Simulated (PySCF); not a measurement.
Antifluorite Na2S was calculated with MP2 (PySCF, GTH pseudopotentials, Gaussian basis).

Cell (relaxed at this level):

```cif
data_Na2S
_chemical_formula_sum 'Na2 S1'
_space_group_name_H-M_alt 'P 1'
_space_group_IT_number 1
_cell_length_a 4.64310
_cell_length_b 4.64310
_cell_length_c 4.64310
_cell_angle_alpha 60.000
_cell_angle_beta 60.000
_cell_angle_gamma 60.000
loop_
_space_group_symop_operation_xyz
  'x, y, z'
loop_
_atom_site_label
_atom_site_type_symbol
_atom_site_fract_x
_atom_site_fract_y
_atom_site_fract_z
_atom_site_occupancy
Na1 Na 0.25000 0.25000 0.25000 1
Na2 Na 0.75000 0.75000 0.75000 1
S1 S 0.00000 0.00000 0.00000 1
```

### Question
What does this level give for the bulk modulus B0 and pressure derivative B′ of the bulk modulus?

### Answer

- bulk modulus B0: 28.9 GPa ± 0.9
- pressure derivative B′ of the bulk modulus: 4.3

A ± is a rough bar: the spread of an extrapolation, a floor set from checks against published values, or a statistical error.

Computed values are for the static lattice.

The result took around 16 core-hours (rough).
